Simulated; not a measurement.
An input (PBEsol (PAW, scalar-relativistic without spin-orbit coupling)):

Input:
```yaml
crystal:
  lattice:
    - [-4.0692028369, 4.0692028369, 2.8916463263]
    - [4.0692028369, -4.0692028369, 2.8916463263]
    - [4.0692028369, 4.0692028369, -2.8916463263]
  atoms:
    - { symbol: Cd, position: [0.75, 0.25, 0.5] }
    - { symbol: Cd, position: [0, 0, 0] }
    - { symbol: Ge, position: [0.25, 0.75, 0.5] }
    - { symbol: Ge, position: [0.5, 0.5, 0] }
    - { symbol: In, position: [0.1612148253, 0.125, 0.5362148253] }
    - { symbol: In, position: [0.5887851747, 0.625, 0.4637851747] }
    - { symbol: In, position: [0.375, 0.8387851747, 0.9637851747] }
    - { symbol: In, position: [0.875, 0.4112148253, 0.0362148253] }
basis: { ecutwfc: 420, ecutrho_ratio: 4, xc_grid: 2, fft_grid_basis: typed }
kpoints: { mp_grid: { grid: [10, 10, 10] } }
hamiltonian:
  xc: pbesol
  dispersion: none
  pseudopotentials: { kind: paw }
scf: { occupations: { method: fermi_dirac, width: 0.05 }, convergence: { dr2_threshold: 0.0000000008 } }
output: { forces: true, stress: true }
checkpoint: { write: state.ck, write_every: 1000 }
```

Which set-up lines will the program print for symmetry, k-points, plane waves at Γ and bands?

Space group I-42d (ITA 122) with 8 operations, k-points 102 of 1000, 3717 plane waves at Γ, 68 bands.

A substituted structure can be a hypothetical phase: it was relaxed in the symmetry of its start and not tested for stability.
